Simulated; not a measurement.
Pressure series in CaS

Base system: CaS in the rock salt structure (space group Fm-3m, No. 225).

```cif
data_CaS
_chemical_formula_sum 'Ca1 S1'
_space_group_name_H-M_alt 'P 1'
_space_group_IT_number 1
_cell_length_a 4.03901
_cell_length_b 4.03901
_cell_length_c 4.03901
_cell_angle_alpha 60.000
_cell_angle_beta 60.000
_cell_angle_gamma 60.000
loop_
_space_group_symop_operation_xyz
  'x, y, z'
loop_
_atom_site_label
_atom_site_type_symbol
_atom_site_fract_x
_atom_site_fract_y
_atom_site_fract_z
_atom_site_occupancy
Ca1 Ca 0.00000 0.00000 0.00000 1
S1 S 0.50000 0.50000 0.50000 1
```

Cell and atoms are relaxed at each pressure.

Calculations: DFT with PBE, PAW potentials and a 420 eV plane-wave cutoff, no SOC.

```json
[
 {"pressure (GPa)": "-2", "band gap (eV)": "2.46"},
 {"pressure (GPa)": "-1", "band gap (eV)": "?"},
 {"pressure (GPa)": "0", "band gap (eV)": "2.38"},
 {"pressure (GPa)": "0.3", "band gap (eV)": "2.37"},
 {"pressure (GPa)": "0.7", "band gap (eV)": "2.36"},
 {"pressure (GPa)": "1.5", "band gap (eV)": "2.33"},
 {"pressure (GPa)": "5", "band gap (eV)": "2.20"},
 {"pressure (GPa)": "7.5", "band gap (eV)": "2.11"},
 {"pressure (GPa)": "10", "band gap (eV)": "2.03"}
]
```

Fit E_g = E₀ + αP + βP² to the rows shown and predict the withheld row.

Least squares on the printed values gives E₀ = 2.38 eV, α = -37.8 meV/GPa, β = 0.24 meV/GPa² (largest residual 0.00 eV); this predicts 2.42 eV, and the run gives 2.42 eV, in agreement.

Load acts through the strain it causes; cell and atoms are relaxed under it. Whether these cells are dynamically stable was not tested. Competing high-pressure phases were not computed.
